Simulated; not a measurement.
# W: biaxial strain −3.66 %, plane normal [110], relaxed out of plane

The reference is W in the bcc (W type) structure (space group Im-3m, No. 229; a = 3.184 Å; relaxed with 0.1 eV smearing). Axes: x, y, z lie along the cube axes.

Now apply this change: biaxial strain −3.66 %, plane normal [110], relaxed out of plane (Cartesian); in-plane vectors clamped, the third vector and the atoms free.

Computed with plane-wave PAW DFT at the PBE level (unnamed code 420 eV), scalar-relativistic without spin-orbit coupling, earlier PAW set. k-mesh 29×29×29 (Γ-centred); smearing 0.1 eV (Fermi–Dirac).

```json
[
 {"quantity": "volume per atom", "base": "16.14 Å³", "changed": "15.44 Å³", "shift": "-0.70 Å³"},
 {"quantity": "space group", "base": "Im-3m (No. 229)", "changed": "Fmmm (No. 69)", "shift": "–"},
 {"quantity": "shortest interatomic distance", "base": "5.211 bohr", "changed": "5.020 bohr", "shift": "-0.191 bohr"},
 {"quantity": "energy relative to the base (free energy F)", "base": "0 meV/atom", "changed": "+82 meV/atom", "shift": "+82 meV/atom"},
 {"quantity": "pressure (mean of the normal stresses, compression positive)", "base": "0.0 GPa", "changed": "15.8 GPa", "shift": "+15.8 GPa"},
 {"quantity": "band gap", "base": "zero", "changed": "zero", "shift": "–"},
 {"quantity": "out-of-plane strain", "base": "–", "changed": "+3.07 %", "shift": "–"},
 {"quantity": "ratio −ε⊥/ε∥", "base": "–", "changed": "0.84", "shift": "–"},
 {"quantity": "mean in-plane stress (compression positive)", "base": "–", "changed": "+23.8 GPa", "shift": "–"}
]
```

Whether these cells are dynamically stable was not tested. The final runs are not spin-polarised.
